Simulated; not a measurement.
Step 5 of the relaxation of Ta vacancy + Si on the Ta site in epsilon TaN, charge 0: positions (Å) and forces (eV/Å). Computed with PBE, PAW (plane waves to 420 eV). 4×4×4 Γ-centred k-points, no spin polarisation. The relaxation began from host sites. No random moves were made, so the site's symmetry is held.

```
71
Lattice="10.4545 0.0000 0.0000 -5.2273 9.0539 0.0000 0.0000 0.0000 8.7642" Properties=species:S:1:pos:R:3:forces:R:3 pbc="T T T"
Ta    -0.0283     3.0177     1.4268    0.0915    0.0567    0.0069
Ta     2.6275     1.4843     1.4268    0.0034    0.1076    0.0069
N     -1.0408     1.8028     0.0086    0.0227   -0.0394   -0.0969
N      2.0817     0.0000     0.0086   -0.0455    0.0000   -0.0969
N      1.5721     2.7229     0.0010    0.0181    0.0314    0.0123
Si     0.0000     0.0000     3.4292    0.0000    0.0000   -0.8817
Ta     0.0051     3.0039     4.3721    0.0402    0.0525    0.0354
Ta     2.5989     1.5064     4.3721    0.0254    0.0610    0.0354
N     -0.9057     1.5687     2.8788    0.1358   -0.2352    0.0824
N      1.8114     0.0000     2.8788   -0.2716    0.0000    0.0824
N      1.5749     2.7279     2.8979    0.0151    0.0262    0.0052
Ta     0.0000     0.0000     5.8730    0.0000    0.0000    0.6561
Ta    -0.0173     3.0121     7.3193   -0.0128   -0.0253    0.0130
Ta     2.6172     1.4911     7.3193   -0.0155   -0.0238    0.0130
N     -1.0199     1.7665     5.8584   -0.0314    0.0544    0.0155
N      2.0398     0.0000     5.8584    0.0628    0.0000    0.0155
N      1.5867     2.7482     5.8340   -0.0202   -0.0350   -0.0277
Ta    -2.6237     4.5444     0.0018    0.0252   -0.0437    0.0562
Ta    -2.5998     7.5696     1.4268    0.0034   -0.1076    0.0069
Ta     0.0000     6.0359     1.4624    0.0000    0.0000   -0.1104
N     -3.6552     6.3310     0.0010    0.0181   -0.0314    0.0123
N     -0.5707     4.5437     0.0000   -0.0306    0.0376   -0.0102
N     -1.0070     7.2763     0.0000    0.0479    0.0077   -0.0102
Ta    -2.6221     4.5415     2.9074   -0.0176    0.0305   -0.0396
Ta    -2.6283     7.5475     4.3721    0.0254   -0.0610    0.0354
Ta     0.0000     6.0359     4.3700    0.0000    0.0000    0.0912
N     -3.6523     6.3260     2.8979    0.0151   -0.0262    0.0052
N     -0.5674     4.5153     2.9109   -0.0301   -0.0916    0.0033
N     -1.0332     7.2876     2.9109   -0.0643    0.0719    0.0033
Ta    -2.6215     4.5406     5.8321    0.0281   -0.0487    0.0004
Ta    -2.6101     7.5628     7.3193   -0.0155    0.0238    0.0130
Ta     0.0000     6.0359     7.2963    0.0000    0.0000    0.0018
N     -3.6406     6.3057     5.8340   -0.0202    0.0350   -0.0277
N     -0.5723     4.5276     5.8341    0.0152    0.0063   -0.0077
N     -1.0201     7.2857     5.8341   -0.0022   -0.0163   -0.0077
Ta     5.2474     0.0000     0.0018   -0.0504    0.0000    0.0562
Ta     5.2273     3.0180     1.4624    0.0000    0.0000   -0.1104
Ta     7.8553     1.5333     1.4268   -0.0949   -0.0509    0.0069
N      4.2203     1.7776     0.0000    0.0479   -0.0077   -0.0102
N      7.3104     0.0000     0.0010   -0.0362    0.0000    0.0123
N      6.8049     2.7661     0.0000   -0.0173    0.0453   -0.0102
Ta     5.2441     0.0000     2.9074    0.0352    0.0000   -0.0396
Ta     5.2273     3.0180     4.3700    0.0000    0.0000    0.0912
Ta     7.8505     1.4975     4.3721   -0.0656   -0.0085    0.0354
N      4.1940     1.7663     2.9109   -0.0643   -0.0719    0.0033
N      7.3047     0.0000     2.8979   -0.0302    0.0000    0.0052
N      6.8279     2.7490     2.9109    0.0944   -0.0197    0.0033
Ta     5.2430     0.0000     5.8321   -0.0562    0.0000    0.0004
Ta     5.2273     3.0180     7.2963    0.0000    0.0000    0.0018
Ta     7.8547     1.5210     7.3193    0.0283   -0.0015    0.0130
N      4.2072     1.7682     5.8341   -0.0022    0.0163   -0.0077
N      7.2812     0.0000     5.8340    0.0404    0.0000   -0.0277
N      6.8196     2.7594     5.8341   -0.0131   -0.0100   -0.0077
Ta     2.6036     4.5095     0.0018    0.0252    0.0437    0.0562
Ta     2.6280     7.5206     1.4268   -0.0949    0.0509    0.0069
Ta     5.1990     6.0362     1.4268    0.0915   -0.0567    0.0069
N      1.5777     6.2878     0.0000   -0.0173   -0.0453   -0.0102
N      4.6566     4.5102     0.0000   -0.0306   -0.0376   -0.0102
N      4.1864     7.2511     0.0086    0.0227    0.0394   -0.0969
Ta     2.6052     4.5124     2.9074   -0.0176   -0.0305   -0.0396
Ta     2.6232     7.5564     4.3721   -0.0656    0.0085    0.0354
Ta     5.2324     6.0500     4.3721    0.0402   -0.0525    0.0354
N      1.6006     6.3049     2.9109    0.0944    0.0197    0.0033
N      4.6599     4.5386     2.9109   -0.0301    0.0916    0.0033
N      4.3216     7.4852     2.8788    0.1358    0.2352    0.0824
Ta     2.6058     4.5133     5.8321    0.0281    0.0487    0.0004
Ta     2.6274     7.5329     7.3193    0.0283    0.0015    0.0130
Ta     5.2100     6.0418     7.3193   -0.0128    0.0253    0.0130
N      1.5924     6.2945     5.8341   -0.0131    0.0100   -0.0077
N      4.6550     4.5263     5.8341    0.0152   -0.0063   -0.0077
N      4.2074     7.2874     5.8584   -0.0314   -0.0544    0.0155
```

The cell's energy here lies 0.039 eV above the relaxed end, reached after 9 steps.
